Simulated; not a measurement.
In a bare SnTe wire along [100], square section, 8 atoms a period, the lowest empty band has its minimum at the zone edge and lies 0.068 eV higher 0.0302 Å⁻¹ away along the axis.

Computed with PBE (plane waves to 420 eV, PAW). Mesh 1×1×6. No spin polarisation. Isolated but for its images some 11 Å away. An idealised model, cut from the bulk lattice. Only distortions within the start's symmetry and period were free. Values not marked SOC lack spin–orbit coupling. On relaxing, bonds broke or formed, so the name tells the start alone.

### Question
Estimate the electron mass along the axis.

### Answer
For a parabola ΔE = ħ²Δk²/2m, and ħ²/2mₑ = 3.810 eV Å². So m/mₑ = 3.810 × 0.0302²/0.068 = 0.051. The curvature over a step a third as long gives 0.049; the band is close to a parabola here.
